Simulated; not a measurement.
A zone-centre phonon calculation of Hg (I4_1/amd, 2 atoms in the cell) with the program.

Computed with LDA (PW92), default PAW files made with PBE (plane waves).

```
Hg
1.0
   -2.91511     2.91511     1.56469
    2.91511    -2.91511     1.56469
    2.91511     2.91511    -1.56469
Hg
2
Direct
  0.75000   0.25000   0.50000
  0.00000   0.00000   0.00000
```

Reference input (self-consistent single point, DFT, LDA (PW92), plane waves, default PAW files made with PBE): basis.ecutwfc = 30.9 Ry; kpoints.mp_grid.grid = 12 12 12; hamiltonian.xc = lda; hamiltonian.pseudopotentials = {kind: paw} (the program's default PAW files); scf.occupations.method = gaussian; scf.occupations.width = 0.0073 Ry. This run's input differs from it in these lines:

Input:
```diff
@@ -12,3 +12,3 @@
 kpoints:
-  mp_grid: { grid: [12, 12, 12] }
+  mp_grid: { grid: [17, 17, 17] }
 hamiltonian:
@@ -18,6 +18,4 @@
   occupations: { method: gaussian, width: 0.0073 Ry }
-output:
-  forces: true
-  eigenvalues: true
-  stress: true
+phonons:
+  method: dfpt
```

Output, abridged:

```
SCF iter   1: F=—  HF=-27044.757885 eV  |F-HF|=—  |Δ(HF+E_count)|=         —  Δρ=4.89e-3  dr2=1.00e-2  ethr=1.77e-3  ⟨swp⟩=5.8  Hψ=67935  notcnv=0
all-band conjugate gradients solve this SCF's bands
preconditioner: auto → Kerker (q_TF=auto, 2.602 Å⁻¹)
SCF iter   2: F=—  HF=-27044.756158 eV  |F-HF|=—  |Δ(HF+E_count)|=   1.73e-3  Δρ=2.31e-3  dr2=1.84e-3  ethr=2.51e-5  ⟨swp⟩=2.3  Hψ=29855  notcnv=0
   [... lines left out ...]
SCF iter   6: F=—  HF=-27044.755541 eV  |F-HF|=—  |Δ(HF+E_count)|=   2.21e-8  Δρ=3.79e-6  dr2=1.13e-8  ethr=3.24e-10  ⟨swp⟩=2.9  Hψ=31899  notcnv=0
SCF iter   7: F=—  HF=-27044.755541 eV  |F-HF|=—  |Δ(HF+E_count)|=   1.32e-9  Δρ=8.30e-7  dr2=5.61e-10  ethr=2.82e-11  ⟨swp⟩=2.4  Hψ=25313  notcnv=0
SCF iter   8: F=—  HF=-27044.755541 eV  |F-HF|=—  |Δ(HF+E_count)|=  4.37e-11  Δρ=1.37e-7  dr2=1.38e-11  ethr=1.40e-12  ⟨swp⟩=2.3  Hψ=25629  notcnv=0
SCF iter   9: F=-27044.755541 eV  HF=-27044.755541 eV  |F-HF|=0.00e0  |Δ(HF+E_count)|=  1.46e-11  Δρ=3.74e-8  dr2=9.16e-13  ethr=1.00e-12  ⟨swp⟩=5.2  Hψ=67181  notcnv=0
SCF 1 converged in 9 iterations: F = -27044.755541 eV  dr2 = 9.16e-13
DFPT response loops at Γ: preconditioner auto → Kerker (q_TF=auto, 2.602 Å⁻¹) (partly filled bands, converged f_vac=0.003) …
the response loops of the zone centre start from zero, take more passes and end by a threshold …
Free energy (F): -27044.755541 eV
Internal energy: -27044.752901 eV  (E = F + TS)
E sigma→0 (E₀):  -27044.754221 eV
Entropy (-TS):   -0.002640 eV (-1.320 meV/atom)
Fermi energy:    12.285295 eV
   [... lines left out ...]
  ASR residual: 9.799e-5 → 0.000e0 eV/Å²; symmetrization residual: 1.563e-12 eV/Å²
  ASR residual per site (eV/Å²): 9.80e-5 9.80e-5
  Γ frequencies (cm⁻¹): -8.38 0.00 0.00 0.00 70.76 70.76
  non-analytic LO–TO correction: not included (Born effective charges unavailable; polar crystals: no LO–TO splitting at Γ)
```

The run converged in 9 iterations. 

Summary of the result:
| Property | Value |
|---|---|
| Free energy E − TS (on the zero of these files) | -27044.7555 eV |
| Fermi level (on the code's own zero) | 12.29 eV |
| Zone-centre frequencies (cm⁻¹; negative means imaginary) | -8, 0, 0, 0, 71, 71 |

The starting cell comes from a database of computed structures (which also holds hypothetical and non-ambient phases and stackings), without a prior relaxation at this level. Its lattice was rescaled by up to half a per cent. This isn't mercury's stable solid, which is rhombohedral, and at this level the cell is under tension (a pressure of about -4.4 GPa on the 12 × 12 × 12 mesh). The mode at -8 cm⁻¹ is so soft that one k-mesh and one smearing width don't settle whether it is truly imaginary.

Cost on one core of a shared machine: roughly 6 min.
